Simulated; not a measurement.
**(CdO)1/(ZrN)19 rock salt (001) superlattice on ZrN**

A (001) superlattice of 1 layers of CdO and 19 of ZrN (both in the rock salt type), in-plane lattice that of ZrN; the cell holds Cd1O1Zr19N19.

Calculation: PBE (plane waves to 420 eV, PAW). Scalar-relativistic, without spin–orbit coupling. Its k-point mesh 11×11×1, Fermi–Dirac width 0.05 eV.

```
Quantity                                                                               Result
----------------------------------------------------------------------  ---------------------
period                                                                                46.16 Å
in-plane lattice vector                                                               3.250 Å
strain of bulk CdO held on this lattice, in plane and along the normal  -3.59 %, then +4.44 %
```

```yaml
crystal:
  lattice:
    - [3.25033, 0.00000, 0.00000]
    - [0.00000, 3.25033, 0.00000]
    - [0.00000, 0.00000, 46.15820]
  atoms:
    - { symbol: Cd, position: [0.00000, 0.00000, 0.00000] }
    - { symbol: O, position: [0.50000, 0.50000, 0.00000] }
    - { symbol: Zr, position: [0.50000, 0.50000, 0.05391] }
    - { symbol: N, position: [0.00000, 0.00000, 0.05197] }
    - { symbol: Zr, position: [0.00000, 0.00000, 0.10264] }
    - { symbol: N, position: [0.50000, 0.50000, 0.10188] }
    - { symbol: Zr, position: [0.50000, 0.50000, 0.15146] }
    - { symbol: N, position: [0.00000, 0.00000, 0.15240] }
    - { symbol: Zr, position: [0.00000, 0.00000, 0.20204] }
    - { symbol: N, position: [0.50000, 0.50000, 0.20114] }
    - { symbol: Zr, position: [0.50000, 0.50000, 0.25108] }
    - { symbol: N, position: [0.00000, 0.00000, 0.25164] }
    - { symbol: Zr, position: [0.00000, 0.00000, 0.30103] }
    - { symbol: N, position: [0.50000, 0.50000, 0.30108] }
    - { symbol: Zr, position: [0.50000, 0.50000, 0.35104] }
    - { symbol: N, position: [0.00000, 0.00000, 0.35061] }
    - { symbol: Zr, position: [0.00000, 0.00000, 0.40036] }
    - { symbol: N, position: [0.50000, 0.50000, 0.40075] }
    - { symbol: Zr, position: [0.50000, 0.50000, 0.45034] }
    - { symbol: N, position: [0.00000, 0.00000, 0.45018] }
    - { symbol: Zr, position: [0.00000, 0.00000, 0.50000] }
    - { symbol: N, position: [0.50000, 0.50000, 0.50000] }
    - { symbol: Zr, position: [0.50000, 0.50000, 0.54966] }
    - { symbol: N, position: [0.00000, 0.00000, 0.54982] }
    - { symbol: Zr, position: [0.00000, 0.00000, 0.59964] }
    - { symbol: N, position: [0.50000, 0.50000, 0.59925] }
    - { symbol: Zr, position: [0.50000, 0.50000, 0.64896] }
    - { symbol: N, position: [0.00000, 0.00000, 0.64939] }
    - { symbol: Zr, position: [0.00000, 0.00000, 0.69897] }
    - { symbol: N, position: [0.50000, 0.50000, 0.69892] }
    - { symbol: Zr, position: [0.50000, 0.50000, 0.74892] }
    - { symbol: N, position: [0.00000, 0.00000, 0.74836] }
    - { symbol: Zr, position: [0.00000, 0.00000, 0.79796] }
    - { symbol: N, position: [0.50000, 0.50000, 0.79886] }
    - { symbol: Zr, position: [0.50000, 0.50000, 0.84854] }
    - { symbol: N, position: [0.00000, 0.00000, 0.84760] }
    - { symbol: Zr, position: [0.00000, 0.00000, 0.89736] }
    - { symbol: N, position: [0.50000, 0.50000, 0.89812] }
    - { symbol: Zr, position: [0.50000, 0.50000, 0.94609] }
    - { symbol: N, position: [0.00000, 0.00000, 0.94803] }
```
